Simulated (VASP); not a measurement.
## GaAs: energy against volume

GaAs (zinc blende, F-43m, 23.662 Å³/atom and stress up to 0.26 GPa in the relaxed cell, cube axes along x, y and z) under an equal strain ε along all three axes. PBE in VASP (plane waves, PAW), 480 eV, 10×10×10 Γ-centred mesh, Gaussian smearing 0.05 eV; ions are relaxed, or left where forces stay under 0.02 eV/Å, within the symmetry of each cell.

Here V stands for volume and E for E less E0.

| volume (Å³/atom) | E less E0 (meV/atom) | pressure (GPa) |
|---|---|---|
| 21.595 | ? | ? |
| 22.270 | 20.19 | 4.58 |
| 22.613 | 11.64 | 3.37 |
| 22.959 | 5.51 | 2.26 |
| 23.308 | 1.67 | 1.22 |
| 23.662 | 0.00 | 0.26 |
| 24.018 | 0.39 | -0.63 |
| 24.378 | 2.65 | -1.43 |
| 24.742 | 6.71 | -2.19 |
| 25.110 | 12.52 | -2.91 |

### Question
Using the third-order Birch-Murnaghan form, a cubic in V^(-2/3), estimate the missing E at V = 21.595 from the other rows, showing the fit.

### Answer
With u = V^(-2/3) - 0.1214, the rows have u = 0.0049339, 0.0036531, 0.0023936, 0.0011547, -0.0000707, -0.0012726, -0.0024582, -0.0036276, -0.0047811. Least squares gives E = 0.048 + 617.8·u + 688260·u² + 2862940·u³. Residuals (row less fit): -0.005, 0.011, 0.001, -0.013, -0.008, 0.019, 0.004, -0.017, 0.006; standard error 0.015 (degrees of freedom: 5). Its minimum lies at u = -0.0004501, so V0 = (0.1209499)^(-3/2) = 23.77. There d²E/du² = 1369000, so B0 = (4/9) × 23.77^(-7/3) × 1369000 × 0.160218 = 60.0 GPa (the last factor turns the table's units into GPa). At the withheld row, u = 0.0075529, so E = 0.048 + 617.8 × 0.0075529 + 688260 × 0.0075529² + 2862940 × 0.0075529³ = 45.210 meV/atom. The calculation gives 45.09 meV/atom, 0.120 meV/atom below the prediction (0.3 % of the range of E in the table). The row lies outside the fitted rows, so this is an extrapolation. From the scatter of the fitted rows alone, a prediction at this place has a standard error of 0.071 meV/atom, so the miss is 1.7 times that.

This level leaves no gap over 0.05 eV at strain 1.00, 1.50, 2.00 %. Other structures, which can take over under pressure, weren't tried. The same form fitted to the pressure column gives B0' = 4.9. Rows are the converged runs of the series near zero and its far end; series whose fitted rows scatter by over a few per cent of the range, as at a crossing or softening among them, aren't shown in this form.
